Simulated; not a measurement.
This concerns the surface energy of the Pt(111) slab, the mean of its two faces. Reaction: 26 Pt (fcc) → cell A.

Cell A: a slab of Pt (fcc, Fm-3m) cut along (111), 26 atoms, hexagonal cell of 2.81 Å (6.8 Å²), symmetry P-3m1 within 0.02 Å, 57.3 Å thick under 16 Å of vacuum, in-plane vectors held at the crystal's; planes from bottom to top: Pt × 26; all atoms within 0.5 Å of the crystal's sites, in a cell too small to show a reconstruction; spin state with PBE: run without spin, k-point mesh 19×19×1.
```
Pt
1.0
    2.80863     0.00000     0.00000
    1.40432     2.43235     0.00000
    0.00000     0.00000    73.33093
Pt
26
Direct
  0.33333   0.33333   0.10917
  0.66667   0.66667   0.14063
  0.00000   0.00000   0.17173
  0.33333   0.33333   0.20290
  0.66667   0.66667   0.23416
  0.00000   0.00000   0.26544
  0.33333   0.33333   0.29671
  0.66667   0.66667   0.32798
  0.00000   0.00000   0.35926
  0.33333   0.33333   0.39054
  0.66667   0.66667   0.42181
  0.00000   0.00000   0.45309
  0.33333   0.33333   0.48436
  0.66667   0.66667   0.51564
  0.00000   0.00000   0.54691
  0.33333   0.33333   0.57819
  0.66667   0.66667   0.60946
  0.00000   0.00000   0.64074
  0.33333   0.33333   0.67202
  0.66667   0.66667   0.70329
  0.00000   0.00000   0.73456
  0.33333   0.33333   0.76584
  0.66667   0.66667   0.79710
  0.00000   0.00000   0.82827
  0.33333   0.33333   0.85937
  0.66667   0.66667   0.89083
```

Reference: Pt (fcc, Fm-3m), 1 atom in the cell, the relaxed perfect crystal repeated, atoms not moved again, k-point mesh 19×19×20 on the run's own vectors.

All numbers come from an electronic-structure code, plane waves with PAW, the program's default PAW set, cutoff 420 eV, 500 eV for r2SCAN. The structures are at rest with PBE, within the held lattices; other levels are single points on them. Neutral cells; Fermi-Dirac smearing of at most 0.10 eV in the solids, energies taken to zero width. The lattices are those relaxed with PBE, so at other levels the solids can be strained, which adds to the spread. Larger cells are relaxed from a start prepared with the learned potential CHGNet till forces fall under 0.03 eV/Å, which some starts already meet. A dispersion term (D3(BJ), or D4 for r2SCAN) was computed beside these levels and is taken off wherever the name lacks it. Static lattices, no vibrational contributions. The structures are the rest points that the relaxations reached, not proven lowest. Spin-orbit coupling is left out. Values are for these cell sizes.

Question: Give the value at the level PBE.

Answer: 1.53 J/m², for 26 Pt (fcc) → cell A.

Question: List the value at the remaining levels and say how far they part.

Answer: 
```tsv
Level	value (J/m²)	less PBE
PBE+D3(BJ)	2.43	0.90
r2SCAN+D4	2.07	0.54
```

The levels shown span 0.90 J/m², from PBE (1.53) to PBE+D3(BJ) (2.43).
